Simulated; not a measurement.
Smallest direct gap on the k points sampled of SrSnO₃ (Pm-3m, No. 221, 5 atoms in the cell; start mp-546973; a measured phase of this formula has another space group) at several levels of theory

No measured value is used here.

```json
[
 {"level (code)": "LDA", "value (eV)": "?", "cell (Å³/atom)": "12.97"},
 {"level (code)": "PBEsol", "value (eV)": "2.22", "cell (Å³/atom)": "13.37"},
 {"level (code)": "r²SCAN", "value (eV)": "?", "cell (Å³/atom)": "13.38"},
 {"level (code)": "dielectric-dependent PBEsol hybrid", "value (eV)": "4.43", "cell (Å³/atom)": "13.37"},
 {"level (code)": "HSE06", "value (eV)": "4.00", "cell (Å³/atom)": "13.37"},
 {"level (code)": "PBE0", "value (eV)": "4.72", "cell (Å³/atom)": "13.37"},
 {"level (code)": "r²SCAN0", "value (eV)": "5.27", "cell (Å³/atom)": "13.37"}
]
```

Complete the blanks.


- LDA, value (eV): 2.58
- r²SCAN, value (eV): 3.06

At these levels the smallest gap is indirect and lower: LDA 1.72, PBEsol 1.38, r²SCAN 2.23, dielectric-dependent PBEsol hybrid 3.60, HSE06 3.18, PBE0 3.90, r²SCAN0 4.45 eV. Computed values are for a static lattice. Spin–orbit coupling is included only where a level's name says +SOC; with heavier elements it mostly lowers gaps and can invert bands.  Values are at the PBEsol cell; LDA at the level's own relaxed cell; PBEsol at the level's own equilibrium cell; r²SCAN at the level's own equilibrium cell. Cutoffs and k meshes differ between the levels. The program's density-functional and Hartree–Fock values are scalar-relativistic unless marked +SOC, with PAW data made under PBE.

A start named mp-… is a Materials Project structure, which need not be a measured phase.
